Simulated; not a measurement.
Start of a relaxation of a (12,0) SiC nanotube:

```xyz
48
Lattice="23.0000 0.0000 0.0000 0.0000 23.0000 0.0000 0.0000 0.0000 5.3607" Properties=species:S:1:pos:R:3 pbc="T T T"
Si    17.4110    11.5000     3.5738
C     17.2096    13.0299     4.4672
C     17.4110    11.5000     1.7869
Si    16.6191    14.4555     3.5738
C     15.6797    15.6797     4.4672
Si    17.2096    13.0299     0.8934
C     16.6191    14.4555     1.7869
Si    14.4555    16.6191     3.5738
C     13.0299    17.2096     4.4672
Si    15.6797    15.6797     0.8934
C     14.4555    16.6191     1.7869
Si    11.5000    17.4110     3.5738
C      9.9701    17.2096     4.4672
Si    13.0299    17.2096     0.8934
C     11.5000    17.4110     1.7869
Si     8.5445    16.6191     3.5738
C      7.3203    15.6797     4.4672
Si     9.9701    17.2096     0.8934
C      8.5445    16.6191     1.7869
Si     6.3809    14.4555     3.5738
C      5.7904    13.0299     4.4672
Si     7.3203    15.6797     0.8934
C      6.3809    14.4555     1.7869
Si     5.5890    11.5000     3.5738
C      5.7904     9.9701     4.4672
Si     5.7904    13.0299     0.8934
C      5.5890    11.5000     1.7869
Si     6.3809     8.5445     3.5738
C      7.3203     7.3203     4.4672
Si     5.7904     9.9701     0.8934
C      6.3809     8.5445     1.7869
Si     8.5445     6.3809     3.5738
C      9.9701     5.7904     4.4672
Si     7.3203     7.3203     0.8934
C      8.5445     6.3809     1.7869
Si    11.5000     5.5890     3.5738
C     13.0299     5.7904     4.4672
Si     9.9701     5.7904     0.8934
C     11.5000     5.5890     1.7869
Si    14.4555     6.3809     3.5738
C     15.6797     7.3203     4.4672
Si    13.0299     5.7904     0.8934
C     14.4555     6.3809     1.7869
Si    16.6191     8.5445     3.5738
C     17.2096     9.9701     4.4672
Si    15.6797     7.3203     0.8934
C     16.6191     8.5445     1.7869
Si    17.2096     9.9701     0.8934
```

The numbers are results of PBE (plane waves to 420 eV, PAW), not measurements. Mesh 1×1×6. No spin polarisation. It repeats along c; a and b span vacuum. A hypothetical model, rolled from the flat sheet. Fermi–Dirac width 0.02 eV. Atoms and the period are free.

Problem. What does it relax into, and how much energy is released?

Solution. The free energy falls by 0.342 eV a period.

```xyz
48
Lattice="23.0000 0.0000 0.0000 0.0000 23.0000 0.0000 0.0000 0.0000 5.3561" Properties=species:S:1:pos:R:3 pbc="T T T"
Si    17.4032    11.5000     3.5713
C     17.2683    13.0456     4.4629
C     17.4718    11.5000     1.7848
Si    16.6123    14.4516     3.5713
C     15.7227    15.7227     4.4629
Si    17.2021    13.0279     0.8933
C     16.6717    14.4859     1.7848
Si    14.4516    16.6123     3.5713
C     13.0456    17.2683     4.4629
Si    15.6742    15.6742     0.8933
C     14.4859    16.6717     1.7848
Si    11.5000    17.4032     3.5713
C      9.9544    17.2683     4.4629
Si    13.0279    17.2021     0.8933
C     11.5000    17.4718     1.7848
Si     8.5484    16.6123     3.5713
C      7.2773    15.7227     4.4629
Si     9.9721    17.2021     0.8933
C      8.5141    16.6717     1.7848
Si     6.3877    14.4516     3.5713
C      5.7317    13.0456     4.4629
Si     7.3258    15.6742     0.8933
C      6.3283    14.4859     1.7848
Si     5.5968    11.5000     3.5713
C      5.7317     9.9544     4.4629
Si     5.7979    13.0279     0.8933
C      5.5282    11.5000     1.7848
Si     6.3877     8.5484     3.5713
C      7.2773     7.2773     4.4629
Si     5.7979     9.9721     0.8933
C      6.3283     8.5141     1.7848
Si     8.5484     6.3877     3.5713
C      9.9544     5.7317     4.4629
Si     7.3258     7.3258     0.8933
C      8.5141     6.3283     1.7848
Si    11.5000     5.5968     3.5713
C     13.0456     5.7317     4.4629
Si     9.9721     5.7979     0.8933
C     11.5000     5.5282     1.7848
Si    14.4516     6.3877     3.5713
C     15.7227     7.2773     4.4629
Si    13.0279     5.7979     0.8933
C     14.4859     6.3283     1.7848
Si    16.6123     8.5484     3.5713
C     17.2683     9.9544     4.4629
Si    15.6742     7.3258     0.8933
C     16.6717     8.5141     1.7848
Si    17.2021     9.9721     0.8933
```
